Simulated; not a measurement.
A structure of (SrO)2/(MgS)12 rock salt (001) superlattice on SrO off equilibrium:

```xyz
28
Lattice="3.6736 0.0000 0.0000 0.0000 3.6736 0.0000 0.0000 0.0000 36.6725" Properties=species:S:1:pos:R:3 pbc="T T T"
Sr     0.0000     0.0000     0.0000
O      1.8368     1.8368     0.0000
Sr     1.8368     1.8368     2.5976
O      0.0000     0.0000     2.5976
Mg     0.0000     0.0000     5.2080
S      1.8368     1.8368     5.2080
Mg     1.8368     1.8368     7.8311
S      0.0000     0.0000     7.8311
Mg     0.0000     0.0000    10.4542
S      1.8368     1.8368    10.4542
Mg     1.8368     1.8368    13.0773
S      0.0000     0.0000    13.0773
Mg     0.0000     0.0000    15.7004
S      1.8368     1.8368    15.7004
Mg     1.8368     1.8368    18.3235
S      0.0000     0.0000    18.3235
Mg     0.0000     0.0000    20.9466
S      1.8368     1.8368    20.9466
Mg     1.8368     1.8368    23.5697
S      0.0000     0.0000    23.5697
Mg     0.0000     0.0000    26.1928
S      1.8368     1.8368    26.1928
Mg     1.8368     1.8368    28.8159
S      0.0000     0.0000    28.8159
Mg     0.0000     0.0000    31.4390
S      1.8368     1.8368    31.4390
Mg     1.8368     1.8368    34.0621
S      0.0000     0.0000    34.0621
```

Level of theory: PBE (plane waves to 420 eV, PAW). Scalar-relativistic, without spin–orbit coupling. Its k-point mesh 7×7×1, Fermi–Dirac width 0.01 eV.

Question: What forces act on the atoms (eV/Å, in the order given), and what is the pressure?

Answer: 
| atom | Fx | Fy | Fz |
|---|---|---|---|
| Sr1 | 0.000 | 0.000 | 1.842 |
| O2 | 0.000 | 0.000 | -0.548 |
| Sr3 | 0.000 | 0.000 | -1.842 |
| O4 | 0.000 | 0.000 | 0.548 |
| Mg5 | 0.000 | 0.000 | -0.599 |
| S6 | 0.000 | 0.000 | 1.988 |
| Mg7 | 0.000 | 0.000 | -0.049 |
| S8 | 0.000 | 0.000 | -0.034 |
| Mg9 | 0.000 | 0.000 | 0.003 |
| S10 | 0.000 | 0.000 | 0.002 |
| Mg11 | 0.000 | 0.000 | 0.000 |
| S12 | 0.000 | 0.000 | 0.000 |
| Mg13 | 0.000 | 0.000 | 0.000 |
| S14 | 0.000 | 0.000 | 0.000 |
| Mg15 | 0.000 | 0.000 | 0.000 |
| S16 | 0.000 | 0.000 | 0.000 |
| Mg17 | 0.000 | 0.000 | 0.000 |
| S18 | 0.000 | 0.000 | 0.000 |
| Mg19 | 0.000 | 0.000 | 0.000 |
| S20 | 0.000 | 0.000 | 0.000 |
| Mg21 | 0.000 | 0.000 | 0.000 |
| S22 | 0.000 | 0.000 | 0.000 |
| Mg23 | 0.000 | 0.000 | -0.003 |
| S24 | 0.000 | 0.000 | -0.002 |
| Mg25 | 0.000 | 0.000 | 0.049 |
| S26 | 0.000 | 0.000 | 0.034 |
| Mg27 | 0.000 | 0.000 | 0.599 |
| S28 | 0.000 | 0.000 | -1.988 |

Pressure: 1.23 GPa.
